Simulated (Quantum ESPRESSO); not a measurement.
## Quantum ESPRESSO run on Bi (R-3m, 2 atoms in the cell): self-consistent single point

Method of the run: PBE, GBRV 1.5 ultrasoft (PBE) pseudopotentials (plane waves; Quantum ESPRESSO).

Input as run:

```fortran
&CONTROL
   calculation = 'scf'
   prefix = 'bi'
   outdir = './out'
   pseudo_dir = './'
   tprnfor = .true.
   tstress = .true.
/
&SYSTEM
   ibrav = 0
   nat = 2
   ntyp = 1
   ecutwfc = 40
   ecutrho = 200
   occupations = 'smearing'
   smearing = 'gauss'
   degauss = 0.019992
/
&ELECTRONS
   conv_thr = 1.0e-11
   mixing_beta = 0.3
/
ATOMIC_SPECIES
Bi   208.9804  bi_pbe_v1.uspp.F.UPF
ATOMIC_POSITIONS {alat}
Bi    0.5548633527    0.0000000000    0.1843501097
Bi    1.8163475564    0.0000000000    0.6034708719
K_POINTS {automatic}
9 9 9  0 0 0
CELL_PARAMETERS {angstrom}
   4.2270569226    -2.3084422298     0.0000001521
   4.2270569226     2.3084422298     0.0000001521
   2.9663911206     0.0000000000     3.7943957984
```

The program printed (abridged):

```
     Message from routine setup:
     using ibrav=0 with symmetry is DISCOURAGED, use correct ibrav instead
     G-vector sticks info
     --------------------
     sticks:   dense  smooth     PW     G-vecs:    dense   smooth      PW
     Sum        1113     889    281                23945    17125    2969

     bravais-lattice index     =            0
     lattice parameter (alat)  =       9.1015  a.u.
     unit-cell volume          =     499.7195 (a.u.)^3
     number of atoms/cell      =            2
     number of atomic types    =            1
     number of electrons       =        30.00
     number of Kohn-Sham states=           19
     kinetic-energy cutoff     =      40.0000  Ry
     charge density cutoff     =     200.0000  Ry
     scf convergence threshold =      1.0E-11
     mixing beta               =       0.3000
     number of iterations used =            8  plain     mixing
     Exchange-correlation= SLA  PW   PBE  PBE
                           (   1   4   3   4   0   0   0)

     crystal axes: (cart. coord. in units of alat)
               a(1) = (   0.877653  -0.479296   0.000000 )
               a(2) = (   0.877653   0.479296   0.000000 )
               a(3) = (   0.615904   0.000000   0.787821 )

     reciprocal axes: (cart. coord. in units 2 pi/alat)
               b(1) = (  0.569701 -1.043196 -0.445382 )
               b(2) = (  0.569701  1.043196 -0.445382 )
               b(3) = ( -0.000000  0.000000  1.269324 )

     ./bi_pbe_v1.uspp.F.UPF
     Pseudo is Ultrasoft + core correction, Zval = 15.0
     Using radial grid of  899 points,  6 beta functions with:
     Q(r) pseudized with  6 coefficients,  rinner =    1.000   1.000   1.000
                                                       1.000   1.000

     atomic species   valence    mass     pseudopotential
     Bi               15.00   208.98040     Bi( 1.00)

      4 Sym. Ops., with inversion, found

   Cartesian axes

     site n.     atom                  positions (alat units)
         1        Bi     tau(   1) = (   0.5548634   0.0000000   0.1843501  )
         2        Bi     tau(   2) = (   1.8163476   0.0000000   0.6034709  )

     number of k points=   205  Gaussian smearing, width (Ry)=  0.0200

     Number of k-points >= 100: set verbosity='high' to print them.

     Dense  grid:    23945 G-vectors     FFT dimensions: (  45,  45,  45)

     Smooth grid:    17125 G-vectors     FFT dimensions: (  40,  40,  40)

     Initial potential from superposition of free atoms

     starting charge      27.9999, renormalised to      30.0000

     negative rho (up, down):  8.811E-02 0.000E+00

     Self-consistent Calculation

     iteration #  1     ecut=    40.00 Ry     beta= 0.30
     Davidson diagonalization with overlap
     ethr =  1.00E-02,  avg # of iterations =  6.0

     negative rho (up, down):  8.466E-02 0.000E+00

     total energy              =    -370.62627502 Ry
     estimated scf accuracy    <       1.33757352 Ry

     iteration #  2     ecut=    40.00 Ry     beta= 0.30
     Davidson diagonalization with overlap
     ethr =  4.46E-03,  avg # of iterations =  1.0

     negative rho (up, down):  8.328E-02 0.000E+00

     total energy              =    -370.45558301 Ry
     estimated scf accuracy    <       0.33600761 Ry

     iteration #  3     ecut=    40.00 Ry     beta= 0.30
     Davidson diagonalization with overlap
     ethr =  1.12E-03,  avg # of iterations =  2.0

     negative rho (up, down):  8.461E-02 0.000E+00

     total energy              =    -370.54561670 Ry
     estimated scf accuracy    <       0.00353330 Ry

   [... 10 blocks of this kind left out ...]

     iteration # 14     ecut=    40.00 Ry     beta= 0.30
     Davidson diagonalization with overlap
     ethr =  2.21E-11,  avg # of iterations =  2.0

     negative rho (up, down):  8.582E-02 0.000E+00

     total energy              =    -370.54608525 Ry
     estimated scf accuracy    <          1.6E-11 Ry

     iteration # 15     ecut=    40.00 Ry     beta= 0.30
     Davidson diagonalization with overlap
     ethr =  1.00E-13,  avg # of iterations =  4.9

     negative rho (up, down):  8.582E-02 0.000E+00

     End of self-consistent calculation

     Number of k-points >= 100: set verbosity='high' to print the bands.

     the Fermi energy is     9.0840 ev

!    total energy              =    -370.54608525 Ry
     estimated scf accuracy    <          5.2E-12 Ry
     smearing contrib. (-TS)   =      -0.00067790 Ry
     internal energy E=F+TS    =    -370.54540735 Ry

     The total energy is F=E-TS. E is the sum of the following terms:
     one-electron contribution =    -114.24409235 Ry
     hartree contribution      =      74.54309545 Ry
     xc contribution           =    -129.20580987 Ry
     ewald contribution        =    -201.63860058 Ry

     convergence has been achieved in  15 iterations

     negative rho (up, down):  8.582E-02 0.000E+00

     Forces acting on atoms (cartesian axes, Ry/au):

     atom    1 type  1   force =    -0.00073304    0.00000000   -0.00024356
     atom    2 type  1   force =     0.00073304    0.00000000    0.00024356

     Total force =     0.001092     Total SCF correction =     0.000002

     negative rho (up, down):  8.582E-02 0.000E+00
          total   stress  (Ry/bohr**3)                   (kbar)     P=       -9.87
  -0.00005061   0.00000000   0.00000869           -7.45        0.00        1.28
   0.00000000  -0.00007677   0.00000000            0.00      -11.29        0.00
   0.00000869   0.00000000  -0.00007388            1.28        0.00      -10.87

   JOB DONE.
```

The run converged in 15 iterations.

The starting cell has typed, rounded lattice constants, without a prior relaxation at this level. Its lattice was rescaled by a random factor within 2.5 % of one.

Cost on one core of a shared machine: roughly 4 min.
